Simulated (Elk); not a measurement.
Convergence series on ZrN (Fm-3m, 2 atoms in the cell)

```
CELL_PARAMETERS angstrom
      0.00000     2.30390     2.30390
      2.30390     0.00000     2.30390
      2.30390     2.30390     0.00000
ATOMIC_POSITIONS crystal
  Zr 0.50000 0.50000 0.50000
  N  0.00000 0.00000 0.00000
```

Level of theory: PBEsol, all-electron FP-LAPW, Elk's shipped species files, default APW+lo basis (Elk 10.2.4).

The starting cell comes from a database of computed structures (which also holds hypothetical and non-ambient phases and stackings), without a prior relaxation at this level. Its lattice was rescaled by a random factor within 2.5 % of one. Values depend on the basis (sphere radii, cutoffs, local orbitals), which need not be converged.

Held fixed: xctype = 22; stype = 1; swidth = 0.00367493 Ha; ngridk = 12 12 12; rmtscf = 0.93.

ΔE is the total energy (no entropy term) per atom less that of the last row (9).

```csv
rgkmax,ΔE (meV/atom),basis size,iterations
5,1280.0,69,17
5.5,667.7,78,17
6,327.2,94,17
6.5,151.7,118,17
7,63.9,143,17
7.5,25.7,163,30
8,9.7,194,17
8.5,2.8,228,17
9,0.00,277,17
```
